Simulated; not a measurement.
Levels about the gap of amorphous Al$_{28}$O$_{42}$Mo (71 atoms in a cell of 757 Å³, 3.34 g/cm³; zone centre alone, so wide bands show as single levels with stretches between that a denser mesh fills), at the geometry that PBE relaxed, where it gives 0.0 GPa on a denser mesh. The participation number counts the atoms over which a state spreads; weights are charges in smoothed Voronoi cells. The levels come from a single point, so bond lengths are those of that geometry. Method of the levels: PBE, scalar-relativistic without spin-orbit coupling. Sampling: the zone centre alone; Fermi-Dirac width 0.02 eV; no spin polarisation, though Mo with a partly filled d shell may carry a moment, which would shift and split its levels and change the spacing at the Fermi energy. The usual formal charges leave 6 electrons over, so the level spacing at the Fermi energy parts defect or band states and needn't be the band gap. At PBE the levels at both edges of the gap are localised (band-tail or defect states), mostly on Mo.

A CHGNet melt-quench gave the starting glass, which DFT then relaxed. O atoms were pushed apart under 1.9 Å during the dynamics, to hinder bonds among them. The hot cell started wider than the set density and was brought back towards it in steps. It is the lowest in DFT energy of 2 quenches. It is a model cell: composition and starting density were chosen by hand, and all elements were melted together. No dispersion term was used. Its density started from a set value of 3.24 and ended at 3.34 g/cm³. The quench (nominally 340 K/ps over its main leg) was far faster than any real one, so the model tends to hold more defects than a real film. One small periodic cell is one sample of the glass; other quenches scatter about these values. The volume was free in the relaxation, at fixed shape. Stress components on the final sampling reach 3.0 GPa. On a 2×2×2 Γ-centred mesh force components of up to 0.35 eV/Å stay, since the relaxation ran on the zone centre alone.

```json
[
 {"E - E(highest filled), eV": "-3.14", "filling": "filled", "participation number": "9.3", "largest on": "O, 3 neighbours", "weight O": "0.95", "weight Mo": "0.00", "weight Al": "0.04"},
 {"E - E(highest filled), eV": "-3.06", "filling": "filled", "participation number": "12.1", "largest on": "O, 2 neighbours", "weight O": "0.95", "weight Mo": "0.00", "weight Al": "0.05"},
 {"E - E(highest filled), eV": "-2.97", "filling": "filled", "participation number": "6.0", "largest on": "O, 2 neighbours", "weight O": "0.94", "weight Mo": "0.00", "weight Al": "0.05"},
 {"E - E(highest filled), eV": "-2.90", "filling": "filled", "participation number": "11.2", "largest on": "O, 2 neighbours", "weight O": "0.95", "weight Mo": "0.00", "weight Al": "0.05"},
 {"E - E(highest filled), eV": "-0.90", "filling": "filled", "participation number": "8.9", "largest on": "Al, 4 neighbours", "weight O": "0.44", "weight Mo": "0.03", "weight Al": "0.53"},
 {"E - E(highest filled), eV": "-0.32", "filling": "filled", "participation number": "2.9", "largest on": "Mo, 6 neighbours", "weight O": "0.26", "weight Mo": "0.57", "weight Al": "0.16"},
 {"E - E(highest filled), eV": "0.00", "filling": "filled", "participation number": "2.1", "largest on": "Mo, 6 neighbours", "weight O": "0.24", "weight Mo": "0.69", "weight Al": "0.07"},
 {"E - E(highest filled), eV": "0.80", "filling": "empty", "participation number": "2.1", "largest on": "Mo, 6 neighbours", "weight O": "0.27", "weight Mo": "0.68", "weight Al": "0.05"},
 {"E - E(highest filled), eV": "1.24", "filling": "empty", "participation number": "48.7", "largest on": "Mo, 6 neighbours", "weight O": "0.52", "weight Mo": "0.07", "weight Al": "0.41"},
 {"E - E(highest filled), eV": "1.50", "filling": "empty", "participation number": "2.4", "largest on": "Mo, 6 neighbours", "weight O": "0.29", "weight Mo": "0.63", "weight Al": "0.08"},
 {"E - E(highest filled), eV": "2.11", "filling": "empty", "participation number": "2.4", "largest on": "Mo, 6 neighbours", "weight O": "0.30", "weight Mo": "0.63", "weight Al": "0.07"},
 {"E - E(highest filled), eV": "2.64", "filling": "empty", "participation number": "15.2", "largest on": "Al, 4 neighbours", "weight O": "0.49", "weight Mo": "0.02", "weight Al": "0.49"},
 {"E - E(highest filled), eV": "2.94", "filling": "empty", "participation number": "21.9", "largest on": "Al, 5 neighbours", "weight O": "0.55", "weight Mo": "0.05", "weight Al": "0.40"},
 {"E - E(highest filled), eV": "3.10", "filling": "empty", "participation number": "36.7", "largest on": "Al, 4 neighbours", "weight O": "0.57", "weight Mo": "0.01", "weight Al": "0.42"}
]
```

Among the most localised of these is the filled level at +0.00 eV, on a Mo atom, which has 6 neighbours (O 2.06 Å, O 2.19 Å, O 2.25 Å, O 2.31 Å, O 2.33 Å, Al 2.59 Å).
